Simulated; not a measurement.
Start of a relaxation of a free linear chain of Y atoms:

```
CELL_PARAMETERS angstrom
     11.00000     0.00000     0.00000
      0.00000    11.00000     0.00000
      0.00000     0.00000     6.20000
ATOMIC_POSITIONS crystal
  Y  0.50000 0.50000 0.00000
  Y  0.50000 0.50000 0.50000
```
Starting moments (μB, in the order of the record's atoms Y Y): 1.0 1.0.

Method: PBE (plane waves to 420 eV, PAW). Mesh 1×1×50. Collinear spin, started with parallel moments. One-dimensional cell, images about 11 Å apart. A hypothetical model. Fermi–Dirac width 0.02 eV. Atoms and the period are free, but the start's symmetry keeps the atoms evenly spaced on a straight line, so pairing and zigzag buckling aren't tested.

What does it relax into, and how much energy is released?

The free energy falls by 0.016 eV a period.

```
CELL_PARAMETERS angstrom
     11.00000     0.00000     0.00000
      0.00000    11.00000     0.00000
      0.00000     0.00000     6.02693
ATOMIC_POSITIONS crystal
  Y  0.50000 0.50000 0.00000
  Y  0.50000 0.50000 0.50000
```
